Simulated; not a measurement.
**V_O in wurtzite ZnO**

The numbers are results of PBE, PAW (plane waves to 420 eV), not measurements. Cell: 96 sites, 3×2×2; final energies on a 2×2×2 shifted mesh. Site at the start: the O site. Finite-size correction: monopole term and site-potential alignment. Dielectric constants: PBE linear response of the host. Host gap at this level: 0.74 eV. A cell of this size leaves errors of a few tenths of an eV. Levels are measured in PBE's own, too narrow, gap. Spin–orbit coupling is left out. Each state is the lowest found from its start.

Formation energies E_f are given with the Fermi level at the valence-band maximum. Chemical conditions: O-rich (Δμ(O) = 0.00 eV; only phases computed here count, gases as isolated molecules at 0 K); Zn-rich (Δμ(O) = -2.85 eV; only phases computed here count, gases as isolated molecules at 0 K). Reference phases: O: O2 molecule in a box.

Charges from +2 to −1 were run; one beyond them could lie lower near a band edge.

```json
[
 {"charge": "+2", "moment (μB)": "not spin-polarised", "largest move off a lattice site (Å)": "0.48", "image correction with alignment (eV)": "0.47", "E_f, O-rich (eV)": "2.23", "E_f, Zn-rich (eV)": "-0.62"},
 {"charge": "+1", "moment (μB)": "1.0", "largest move off a lattice site (Å)": "0.18", "image correction with alignment (eV)": "0.10", "E_f, O-rich (eV)": "3.21", "E_f, Zn-rich (eV)": "0.37"},
 {"charge": "0", "moment (μB)": "not spin-polarised", "largest move off a lattice site (Å)": "0.22", "image correction with alignment (eV)": "0.00", "E_f, O-rich (eV)": "3.67", "E_f, Zn-rich (eV)": "0.83"},
 {"charge": "−1†", "moment (μB)": "quenched", "largest move off a lattice site (Å)": "0.25", "image correction with alignment (eV)": "0.16", "E_f, O-rich (eV)": "–", "E_f, Zn-rich (eV)": "–"}
]
```

† Not settled in this cell, so no level is given: charge −1: a level filled in part, carriers not clearly localised, level within 0.1 eV of a band edge or past it.

Starting moments that weren't kept: charge −1 began with 1 μB and ended with 0.0.

Transition levels above the valence-band maximum: ε(+2/+1) = 0.98 eV; ε(+1/0) = 0.46 eV. Their order is inverted (negative U): among the settled charges, +1 is never the lowest, and +2 gives way directly to 0. So neither is a thermodynamic level, and ε(+2/+1) also lies above the host's PBE gap of 0.74 eV.

Flagged in the runs: a host whose relaxation on this sampling wasn't shown to rest, a strain field that reaches the edge of the cell.

All states together cost very roughly 8 core-hours.
